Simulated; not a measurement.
Consider Pd vacancy in fcc Pd, neutral cell. The step: a nearby Pd atom hops onto the vacant site; the atom moves 2.69 Å along (0.00, 0.48, -0.48) of the unit cell; the moving atom starts with neighbours 4 Pd at 2.74, 2 Pd at 2.79, 4 Pd at 2.80, Pd at 2.83 Å and ends with 4 Pd at 2.75, 2 Pd at 2.79, 4 Pd at 2.80, Pd at 2.83 Å. DFT values are from the program (plane-wave PAW, 420 eV unless said) in a cell of 32 host sites, spin-restricted, static, with no finite-size correction. Forms of the defect that were not tried may lie lower. For the PBE band: the saddle point's order was not checked, and it lies on a symmetry element of the cell, where a band can be held.

```
Level                                                                           Forward barrier (eV)  Cost of the band or of the saddle's single point
------------------------------------------------------------------------------  --------------------  ------------------------------------------------
CHGNet universal potential (has no charge state), its own band                                  0.52                                                 -
PBE, a 2×2×2 k-point mesh shifted by half a step, band relaxed                                  1.05                           roughly 23 core-minutes
PBE, a 4×4×4 k-point mesh shifted by half a step, same geometries                               0.99                     around 9 core-minutes (rough)
r2SCAN at 500 eV, a 2×2×2 k-point mesh shifted by half a step, same geometries            (withheld)             about 4 core-minutes (a rough figure)
```

Problem. Some entries are withheld; supply them.

Solution. 
- r2SCAN at 500 eV, a 2×2×2 k-point mesh shifted by half a step, same geometries, Forward barrier (eV): 0.97

The program is an electronic-structure code.
